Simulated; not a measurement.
Consider BaS in the rock salt structure (space group Fm-3m, No. 225).

```xyz
2
Lattice="0.0000 3.2144 3.2144 3.2144 0.0000 3.2144 3.2144 3.2144 0.0000" Properties=species:S:1:pos:R:3 pbc="T T T"
Ba     0.0000     0.0000     0.0000
S      3.2144     3.2144     3.2144
```

Cartesian axes are those of the cell as printed.

Calculations: plane-wave PAW DFT at the PBE level (unnamed code 420 eV), without spin-orbit coupling.

It is then changed as follows: biaxial strain −1.25 %, plane normal [111], relaxed out of plane (Cartesian); in-plane vectors clamped, the third vector and the atoms free.

Problem. What does the calculation give for the in-plane stress and out-of-plane strain after the change?

Solution. The mean in-plane stress (compression positive) amounts to +0.9 GPa; the out-of-plane strain amounts to +1.08 %.

No phonon test of stability was made.
